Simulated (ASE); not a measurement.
# MD summary: MgB$_{2}$ near 300 K

System: MgB2 (AlB2 type), cell Mg36B72, with the crystal as the starting point [in the run: it stayed crystalline; mean temperature 302 K (target 300 K); density 2.62 g/cm³].

Method: ASE with the machine-learned potential CHGNet 0.3.0.

```
Property                                                           Result
---------------  --------------------------------------------------------
number of atoms                                                       108
time step                                   1.5 fs; target pressure 0 GPa
sampled time     2.3 ps (NVE); in preparation the cell's angles were held
```

- mean temperature = 302 K
- mean pressure = 0.08 ± 0.01 GPa
- volume per atom = 9.7 Å³
- density = 2.62 g/cm³
- first peak of g(B-B) = 1.78 Å, height 7.2
- first minimum of g(B-B) = near 2.5 Å (within a stretch where g is nil)
- first peak of g(B-Mg) = 2.50 Å, height 8.7
- first peak of g(Mg-Mg) = 3.08 Å, height 4.9
- coordination of B (bonds up to B-B 2.46 Å) = 3.00 (3-fold 100 %)
- B-B-B angle = mean 120°, spread 4°, most frequent near 118°
- state = no diffusion is seen within 2.3 ps, and the crystal keeps its order
- mean vibrational (phonon) frequency = 12.1 THz
- list of vibrational (phonon) peaks (above a quarter of the tallest; of peaks within two resolution widths the taller alone) = 6.9, 11.3, 13.5, 15.7, 17.9, 20.5 THz (resolution 0.9 THz)

Preparation: settle: 800 steps of 1.5 fs, 300 K, Langevin with a Berendsen-type barostat every 10 steps; hold: 300 steps, 300 K, NVT (Langevin) at the mean cell. A crystal that survives a few picoseconds in a small periodic cell needn't be the stable phase at this temperature. Nuclei are classical, so zero-point motion is missing.

The cell is small and the run short, so the averages carry size and sampling errors.

The run took very roughly 60 core-minutes.
